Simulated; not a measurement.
Total g(r) from a molecular-dynamics run [in the run: mean pressure -0.6 GPa against a target of 0; under uneven stress (diagonal components 0.8 GPa apart); Γ point only, which a denser mesh shifts by 0.0 GPa in pressure and 0.02 eV/Å in forces]. These are PBE (plane waves, PAW) values and carry that method's errors.

```
r (Å) | g(r)
     1.02 |  0.00
     1.14 |  0.00
     1.26 |  0.00
     1.38 | # 0.12
     1.50 | ##################### 2.56
     1.62 | ######################### 3.06
     1.74 | ###### 0.68
     1.86 |  0.06
     1.98 |  0.00
     2.10 |  0.00
     2.22 |  0.00
     2.34 | # 0.16
     2.46 | ############# 1.59
     2.58 | ############################## 3.62
     2.70 | ################# 2.09
     2.82 | ##### 0.65
     2.94 | ########### 1.27
     3.06 | ############## 1.68
     3.18 | ###### 0.70
     3.30 | # 0.09
     3.42 | # 0.12
     3.54 | ###### 0.67
     3.66 | ############ 1.48
     3.78 | ########## 1.23
     3.90 | ######## 1.00
     4.02 | ######## 1.00
     4.14 | #### 0.51
     4.26 | #### 0.49
     4.38 | ########## 1.21
```

Q: Which system gave this curve?
A. GaN (wurtzite), crystal, 973 K
B. NaCl (rock salt), crystal, 1015 K
C. BN (wurtzite; a metastable form), crystal, 1497 K
D. Ta (bcc), crystal, 288 K, 9.9 GPa

A: C, BN (wurtzite; a metastable form), crystal, 1497 K
